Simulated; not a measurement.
# Response to strain in Lu

The parent structure is Lu in the hcp (Mg type) structure (space group P6_3/mmc, No. 194; a = 3.5062 Å, c = 5.4820 Å; relaxed with 0.1 eV smearing).

Strains are applied to the cell and any free atomic positions relax.

Method: PBE (PAW; 420 eV plane waves; scalar-relativistic without spin-orbit coupling).

Candidates:
(a) isotropic strain −2.00 %
(b) isotropic strain −2.50 %
(c) isotropic strain −3.00 %

Notes on the quantities. energy relative to the base: free energy F.

### Question
Order them by energy relative to the base, lowest first.

### Answer
(a) isotropic strain −2.00 % (+16 meV/atom), (b) isotropic strain −2.50 % (+25 meV/atom), (c) isotropic strain −3.00 % (+36 meV/atom)

Whether these cells are dynamically stable was not tested.
